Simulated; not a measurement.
The parent structure is Ti2O3 (space group P2_1/m, No. 11; a = 4.9920 Å, b = 2.9282 Å, c = 7.5615 Å, α = γ = 90.00°, β = 104.27°; a cell from a computed database, its experimental status unchecked).

Level of theory: PBEsol, PAW, 420 eV (spin-orbit coupling left out).

One change was made to it. Results:

```json
[
 {"quantity": "shortest interatomic distance", "base": "1.927 Å", "after": "2.089 Å"},
 {"quantity": "density", "base": "4.46 g/cm³", "after": "5.75 g/cm³"},
 {"quantity": "band gap", "base": "zero", "after": "zero"}
]
```

Problem. Which change produced these results?
A. Ti → Zr
B. Ti → Ca
C. Ti → V

Solution. A, Ti → Zr. For comparison, the shortest interatomic distance in the other runs: Ti → Ca gives 1.474 Å (an O–O bond, where the other compounds' shortest distances are metal–oxygen); Ti → V gives 1.861 Å.

No phonon test of stability was made. As relaxed here, Zr2O3 and Ca2O3 are hypothetical phases, not in the database extracts checked. For V2O3 in this form, whether it has been made was not checked. Starting moments died away, wholly or in part, for Ti → V; another magnetic solution may exist. No Hubbard U is applied, and correlation can decide whether such a compound is a metal. The final runs are not spin-polarised, and Ti2O3 and Zr2O3 were started without moments, so a magnetic state of theirs isn't ruled out. Ca2O3 changed shape or symmetry markedly on relaxing and may have left the parent's structure type. Gaps under 0.05 eV, about the width of the smearing, are given as zero. The zero or small gap of Zr2O3, Ti2O3 and V2O3 can change with the level of theory.
